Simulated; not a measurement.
Worked sum: reaction energy

We look at the reaction energy. Reaction: AgCl (rock salt) + Cu (fcc) → CuCl (zinc blende) + Ag (fcc). A negative value means that the right-hand side lies lower.

CuCl (zinc blende, F-43m), 2 atoms in the cell; spin state with PBE: run without spin. Conventional cell: a = 5.4231 Å, b = 5.4231 Å, c = 5.4231 Å, α = 90.00°, β = 90.00°, γ = 90.00°.

AgCl (rock salt, Fm-3m), 2 atoms in the cell. Conventional cell: a = 5.6134 Å, b = 5.6134 Å, c = 5.6134 Å, α = 90.00°, β = 90.00°, γ = 90.00°.

The program with PAW potentials; structures come from PBE relaxations, nuclei static, no net charge. The program runs with its PAW set soft_1. Other levels take these structures. The lattices are those relaxed with PBE, so at other levels the solids can be strained, which adds to the spread. A dispersion term (D3(BJ), or D4 for r2SCAN) was computed beside these levels and is taken off wherever the name lacks it. Space groups of crystals are read within 0.01 Å. The d electrons get no Hubbard U.

Total energies of the cells in eV, at zero smearing width. They compare only within one column; the weights balance every element.

| cell | atoms | weight | r2SCAN | PBE+D3(BJ) |
|---|---|---|---|---|
| CuCl (zinc blende) | 2 | +1 | -7715.86532 | -7705.99469 |
| Ag (fcc) | 1 | +1 | -7604.00086 | -7591.17690 |
| AgCl (rock salt) | 2 | −1 | -8688.79480 | -8671.59864 |
| Cu (fcc) | 1 | −1 | -6631.24374 | -6625.76003 |

r2SCAN: (-7715.86532) + (-7604.00086) − (-8688.79480) − (-6631.24374) = 0.172 eV.

PBE+D3(BJ): (-7705.99469) + (-7591.17690) − (-8671.59864) − (-6625.76003) = 0.187 eV.

What follows from the r2SCAN value: Per mole of the reaction as written, 0.172 eV × 96.485 = 16.6 kJ.
